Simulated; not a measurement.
The reference is HfO₂ (space group P4_2/nmc, No. 137).

```
CELL_PARAMETERS angstrom
      3.57678     0.00000     0.00000
      0.00000     3.57678     0.00000
      0.00000     0.00000     5.20264
ATOMIC_POSITIONS crystal
  Hf 0.00000 0.00000 0.00000
  Hf 0.50000 0.50000 0.50000
  O  0.00000 0.50000 0.19616
  O  0.00000 0.50000 0.69616
  O  0.50000 0.00000 0.30384
  O  0.50000 0.00000 0.80384
```

The other end (x = 1) is ZrO2 (space group P4_2/nmc, No. 137): 11.30 Å³/atom, gap 4.60 eV; this end may not be an ambient phase.

Computed with r2SCAN/PAW, without spin-orbit coupling.

For the base:

- Band gap: 5.27 eV
- Shortest interatomic distance: 2.059 Å

One thing is altered: a fraction x = 0.75 of the Hf sites is given to Zr, ordered in a cell of 12 atoms (starting symmetry Pmm2) and fully relaxed.

Tabulated Pauling electronegativity and covalent radius: Hf 1.30, 1.75 Å; Zr 1.33, 1.75 Å.

Starting cell:

```xyz
12
Lattice="-3.5934 0.0000 0.0000 0.0000 0.0000 -5.2269 0.0000 -7.1869 0.0000" Properties=species:S:1:pos:R:3 pbc="T T T"
Zr     0.0000     0.0000     0.0000
Zr     0.0000    -3.5934     0.0000
Hf    -1.7967    -5.3901    -2.6134
Zr    -1.7967    -1.7967    -2.6134
O      0.0000    -5.3901    -4.2016
O      0.0000    -1.7967    -4.2016
O      0.0000    -5.3901    -1.5881
O      0.0000    -1.7967    -1.5881
O     -1.7967     0.0000    -3.6387
O     -1.7967    -3.5934    -3.6387
O     -1.7967     0.0000    -1.0253
O     -1.7967    -3.5934    -1.0253
```

### Question
Estimate the effect on the band gap and shortest interatomic distance.

### Answer
The band gap drops by 0.553 eV to 4.71 eV; the shortest interatomic distance goes up by 0.004 Å, from 2.059 Å to 2.063 Å.

Each cell is one ordered arrangement of few atoms, which overstates ordering effects compared with a random alloy. Spin-orbit coupling, missing from the scalar runs, can matter with Hf. No phonon test of stability was made. This is not the structure that HfO2 has at room temperature and ambient pressure. This is not the structure that ZrO2 has at room temperature and ambient pressure.
